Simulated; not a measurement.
**A computed series for VIr3: response to strain**

Base system: VIr$_{3}$ (space group P6_3/mmc, No. 194; a = 5.4015 Å, c = 4.3100 Å; a cell from a computed database, its experimental status unchecked). Axes: x lies along a and z along c of the hexagonal cell.

Strains are applied to the cell and any free atomic positions relax; under biaxial strain the out-of-plane vector relaxes too; under stress the whole cell relaxes.

The values are results of PBEsol, without spin-orbit coupling, not measurements.

Notes on the quantities. energy relative to the base: free energy F; pressure: mean of the normal stresses, compression positive.

| variant | energy relative to the base | shortest interatomic distance | pressure | space group |
|---|---|---|---|---|
| base | 0 meV/atom | 2.656 Å | 0.0 GPa | P6_3/mmc (No. 194) |
| biaxial strain −4.14 %, plane normal [001], relaxed out of plane | – | 2.585 Å | ___ | P6_3/mmc (No. 194) |
| isotropic strain −0.89 % | +11 meV/atom | 2.631 Å | 10.1 GPa | P6_3/mmc (No. 194) |
| tensor shear ε_xy = +2.68 % | +28 meV/atom | 2.632 Å | ___ | P2_1/m (No. 11) |
| uniaxial stress, 2 GPa tension along x | ___ | 2.654 Å | – | Cmcm (No. 63) |

Problem. What belongs in the blanks?

Solution. 
- biaxial strain −4.14 %, plane normal [001], relaxed out of plane, pressure: 27.2 GPa
- tensor shear ε_xy = +2.68 %, pressure: 1.0 GPa
- uniaxial stress, 2 GPa tension along x, energy relative to the base: +0.3 meV/atom

Without a gap, meshes like the base's 10×10×11 leave anisotropic stresses uncertain by several tenths of a GPa, and small strain energies with them. Stability under load was not tested beyond the relaxation. Seeded moments were not kept for the base. The final runs are not spin-polarised.
